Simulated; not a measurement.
The starting structures come from a database of crystals and need not be the phases stable at ambient conditions.

 Where the default PAW files enter, the runs use the earlier of the program's two default sets.

Consider the following.

```
ZnS
1.0
    3.80867     0.00000     0.00000
   -1.90433     3.29840     0.00000
    0.00000     0.00000    43.58865
Zn S
14 14
Direct
  0.00000   0.00000   0.14290
  0.33333   0.66667   0.21420
  0.66667   0.33333   0.07150
  0.00000   0.00000   0.78570
  0.33333   0.66667   0.71430
  0.00000   0.00000   0.64280
  0.33333   0.66667   0.35720
  0.33333   0.66667   0.00010
  0.00000   0.00000   0.42850
  0.00000   0.00000   0.92860
  0.66667   0.33333   0.28570
  0.66667   0.33333   0.50000
  0.33333   0.66667   0.57140
  0.33333   0.66667   0.85720
  0.33333   0.66667   0.76780
  0.00000   0.00000   0.98220
  0.00000   0.00000   0.19640
  0.66667   0.33333   0.33940
  0.00000   0.00000   0.69640
  0.33333   0.66667   0.41070
  0.33333   0.66667   0.91070
  0.33333   0.66667   0.26780
  0.66667   0.33333   0.55350
  0.00000   0.00000   0.83930
  0.33333   0.66667   0.05360
  0.00000   0.00000   0.48210
  0.33333   0.66667   0.62490
  0.66667   0.33333   0.12500
```

Space group of this cell: P3m1. The cell is taken as given.

Level of theory: r2SCAN (plane waves, PAW).

The current runs along the normal of the first two printed vectors; no spin-orbit coupling. Scaled by the factor s: the length along the current (ions clamped). Meshes 12×12×1 and 12×12 across the current in all rows.

```
s     mean pressure (GPa)  slowest mid-gap decay constant κ (1/Å)
----  -------------------  --------------------------------------
0.97                  2.8                                       ?
1.00                  0.1                                   0.174
1.03                 -2.0                                   0.165
```

Task: Take the slope of the slowest mid-gap decay constant κ against ln s from the two given rows, extrapolate to s = 0.97, and say what the run there gives.

Result: Slope = (0.165 − 0.174) / ln 1.03 = -0.304 1/Å. The line gives 0.174 + (-0.304) × ln 0.97 = 0.183 1/Å. The run gives 0.185 1/Å, which agrees with the line within the rounding of the rows.
